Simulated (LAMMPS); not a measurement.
Consider a symmetric tilt boundary about [001] in Si (diamond structure), boundary plane (310) in molecular dynamics.

Model: classical MD, pair style tersoff, file SiC_Erhart-Albe.tersoff; code LAMMPS.

Σ5, energy 0.87 J/m² at 0 K for the one boundary structure used (others may lie lower); heated in steps, 60 ps sampled at each, free outer surfaces. This potential melts silicon well above the measured melting point, so even the hottest step is far from the model's own melting and doesn't test premelting.

```
T (K)  disordered width (Å)  disordered share in the grains
-----  --------------------  ------------------------------
844                     4.0                            0.00
1181                    4.1                            0.00
1350                    4.1                            0.00
1518                    ___                            0.00
1636                    ___                            0.00
```

Problem. Fill in the missing entries.

Solution. 
- 1636, disordered width (Å): 4.2
- 1518, disordered width (Å): 4.2
